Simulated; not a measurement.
**A computed series for FeB4: response to strain**

The reference is FeB4 (space group Pnnm, No. 58; non-magnetic).

```xyz
10
Lattice="4.4651 0.0000 0.0000 0.0000 5.2606 0.0000 0.0000 0.0000 2.9887" Properties=species:S:1:pos:R:3 pbc="T T T"
Fe     2.2326     0.0000     0.0000
Fe     0.0000     2.6303     1.4944
B      0.7220     4.5952     1.4944
B      3.7432     0.6655     1.4944
B      2.9545     3.2958     0.0000
B      1.5106     1.9648     0.0000
B      3.3469     4.2743     1.4944
B      1.1182     0.9864     1.4944
B      1.1144     3.6167     0.0000
B      3.3507     1.6439     0.0000
```

Cartesian axes are those of the cell as printed.

Strains are applied to the cell and any free atomic positions relax; under biaxial strain the out-of-plane vector relaxes too.

The values are results of Kohn–Sham DFT with the PBEsol functional, run with PAW and 420 eV plane waves, no SOC, not measurements.

Notes on the quantities. pressure: mean of the normal stresses, compression positive.

| variant | pressure | volume per atom |
|---|---|---|
| base | 0.0 GPa | 7.02 Å³ |
| biaxial strain −2.65 %, plane normal [001], relaxed out of plane | [?] | [?] |
| isotropic strain −5.31 % | 66.9 GPa | 5.96 Å³ |
| uniaxial strain ε_xx = −2.28 % | 6.1 GPa | 6.86 Å³ |

Q: Fill in the withheld entries from the trend.

A: 
- biaxial strain −2.65 %, plane normal [001], relaxed out of plane, pressure: 12.7 GPa
- biaxial strain −2.65 %, plane normal [001], relaxed out of plane, volume per atom: 6.78 Å³

Without a gap, meshes like the base's 9×8×14 leave anisotropic stresses uncertain by several tenths of a GPa, and small strain energies with them. No phonon test of stability was made. Seeded moments were not kept for the base. All final runs are without spin polarisation.
